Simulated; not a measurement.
Start from Pt in the fcc (Cu type) structure (space group Fm-3m, No. 225; a = 3.972 Å; relaxed with 0.1 eV smearing). Axes: x, y, z lie along the cube axes.

Method: PBE, scalar-relativistic without spin-orbit coupling.

Before the change:

| Item | Result |
|---|---|
| Volume per atom | 15.67 Å³ |

One thing is altered: compressive biaxial strain of 1.67 % in the plane normal to [111], as in epitaxy on a mismatched substrate; the out-of-plane cell vector and the atoms relax.

Question: How does this affect the volume per atom?

Answer: The volume per atom decreases by 0.22 Å³ (15.67 Å³ → 15.45 Å³).

Question: Estimate the effect on the energy relative to the base.

Answer: The energy grows by 9.2 meV/atom.

Whether these cells are dynamically stable was not tested. All final runs are without spin polarisation.
